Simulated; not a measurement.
Defect: interstitial H in amorphous Al32O48 (a melt-quenched model of 80 atoms), charge state -1. The step: a concerted move, in which O travels most; the atom moves 1.29 Å along (-0.09, 0.03, 0.09) of the unit cell; the moving atom starts with neighbours Al at 1.80, Al at 1.81; H at 1.63 Å and ends with Al at 1.88, Al at 1.94, Al at 1.98 Å. DFT values are from the program (plane-wave PAW, 420 eV unless said) in a cell of 80 host sites, spin-restricted, static, with no finite-size correction. The charge state is imposed; whether it is stable for some Fermi level was not computed. Sites that were not tried may lie lower. For the PBE band: the saddle point's order was not checked. The Γ point alone is not converged for this barrier, as the row with the denser mesh shows, so the differences between functionals hold for the Γ point only and may change on a denser mesh. The geometries were not relaxed again on the denser mesh, so its value is not a relaxed barrier either. On that mesh the highest filled level at the saddle point lies 3.8 eV above the host's valence band edge, where the host's gap is 4.0 eV: the extra electrons sit close to the conduction band and may be spread over the cell.

```tsv
Level	Forward barrier (eV)	Cost of the band or of the saddle's single point
PBE, the Γ point alone, band relaxed	0.31	roughly 11 core-minutes
PBE, a 2×2×2 k-point mesh shifted by half a step, same geometries	0.61	about 2.4 core-minutes (a rough figure)
r2SCAN at 500 eV, the Γ point alone, same geometries	0.39	about 70 core-seconds (a rough figure)
```

At the Γ point alone and the same geometries, HSE06 less PBE is +0.17 eV for this barrier.

The program is a first-principles code.
